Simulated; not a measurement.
Take Co in the hcp (Mg type) structure (space group P6_3/mmc, No. 194; a = 2.494 Å, c = 4.037 Å; ferromagnetic; relaxed with 0.1 eV smearing) as the base. Axes: x lies along a and z along c of the hexagonal cell.

(Cell as relaxed with PBE.)

Levels (PAW): PBE (420 eV, no spin-orbit coupling); PBEsol (420 eV, without spin-orbit coupling).

Each level relaxes its own structure.

```
base                      PBE    PBEsol
-------------------  --------  --------
volume per atom      10.87 Å³  10.38 Å³
lattice parameter a   2.494 Å   2.456 Å
band gap                 zero      zero
largest site moment   1.69 μB   1.63 μB
```

One thing is altered: the cell is compressed by 2.00 % along y with no lateral relaxation, atoms relaxed at fixed cell.

```csv
quantity,PBE,PBEsol
energy relative to the base (free energy F),+5.1 meV/atom,…
largest site moment,1.67 μB,…
"pressure (mean of the normal stresses, compression positive)",4.6 GPa,…
shortest interatomic distance,2.456 Å,…
```

Task: Predict the PBEsol column.

Result: 
- energy relative to the base (free energy F), PBEsol: +5.6 meV/atom
- largest site moment, PBEsol: 1.61 μB
- pressure (mean of the normal stresses, compression positive), PBEsol: 5.3 GPa
- shortest interatomic distance, PBEsol: 2.420 Å

PBE's energy relative to the base lies 0.5 meV/atom below PBEsol's; PBE's largest site moment lies 0.06 μB above PBEsol's; PBE's pressure lies 0.7 GPa below PBEsol's; PBE's shortest interatomic distance lies 0.0367 Å above PBEsol's (1.5 %). Neither level is exact; PBEsol is the comparison here, not a measurement.

Other magnetic orders, which the real material may have, were not ruled out. The cells carry an imposed strain or load. Stability against distortions was not tested.
